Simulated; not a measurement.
**Ligand and proton exchange on Si surfaces**

Thin periodic slabs, each step in the surface cell of its own model. Method: PBE-D3(BJ) (plane waves to 420 eV, PAW). Each barrier is the saddle point's height over the relaxed start (climbing-image NEB, finished by a saddle search where needed); no vibrational corrections are included. Energies count from the reagent or its fragment already bound to the surface, to the released molecule still near it, not from or to separate gas molecules. Cells are small and meshes coarse, so shifts of a tenth of an eV or more with better settings are possible. Spin is allowed only where an open shell was expected (on metallic slabs mostly not); no spin-orbit coupling or Hubbard U; saddle order mostly unchecked; each end was relaxed from one prepared geometry.

```
step                                                                                                                                                                                                                                                        reaction energy (eV)  barrier (eV)
----------------------------------------------------------------------------------------------------------------------------------------------------------------------------------------------------------------------------------------------------------  --------------------  ------------
Si(100)-2x1:H with one OH: ZrCl4 exchanges a ligand with a surface O-H group and HCl forms                                                                                                                                                                                  0.43          0.55
Si(100)-2x1:H with two OH: the surface fragment of TMI exchanges a second ligand with a neighbouring O-H group, starting from the surface left by an earlier step (TMI exchanges a ligand with a surface O-H group and alkane forms), after CH4 has left                   -0.14          0.98
Si(100)-2x1:H with two OH: the surface fragment of DMZ exchanges a second ligand with a neighbouring O-H group, starting from the surface left by an earlier step (DMZ exchanges a ligand with a surface O-H group and alkane forms), after CH4 has left                   -0.22          1.16
Si(111):H with one OH: TMA exchanges a ligand with a surface O-H group and alkane forms                                                                                                                                                                                    -1.33          0.18
Si(100)-2x1:H: the surface fragment of Si2Cl6 exchanges a second ligand with a neighbouring Si-H group, starting from the surface left by an earlier step (Si2Cl6 exchanges a ligand with a surface Si-H group and HCl forms), after HCl has left                           2.00          2.50
Si(100)-2x1:H with two OH: H2O attacks the fragment of TMG (twice exchanged) and alkane forms, starting from the surface left by an earlier step (the surface fragment of TMG exchanges a second ligand with a neighbouring O-H group), after CH4 has left                  0.07          1.30
Si(100)-2x1:H with two OH: the surface fragment of TMG exchanges a second ligand with a neighbouring O-H group, starting from the surface left by an earlier step (TMG exchanges a ligand with a surface O-H group and alkane forms), after CH4 has left                   -0.22             ?
```

Task: Fit a straight line of barrier against reaction energy to the complete rows, predict the missing barrier, and say how far such a line can be trusted here.

Result: Means: reaction energy 0.135, barrier 1.112 eV. Sum of products of deviations 3.795, sum of squared deviations of the reaction energy 5.917, so slope = 0.64 and intercept = 1.03 eV; the rows scatter about the line by 0.35 eV (root mean square). Prediction: 0.64 x (-0.22) + 1.03 = 0.89 eV. The computed barrier is 0.99 eV, a miss of 0.10 eV, within the scatter of the fit. The line accounts for 77 % of the variance of the fitted barriers, but that rests on the two extreme rows (-1.33 and 2.00 eV). The four rows between them show no rise of barrier with reaction energy: the most endothermic of them (0.43 eV) has the lowest barrier (0.55 eV). So the line gives a rough trend over a wide range of reaction energies and can't rank steps of similar reaction energy; the close prediction here is partly luck.

Here TMA is trimethylaluminium monomer, Al(CH3)3; TMG is trimethylgallium; TMI is trimethylindium; DMZ is dimethylzinc.
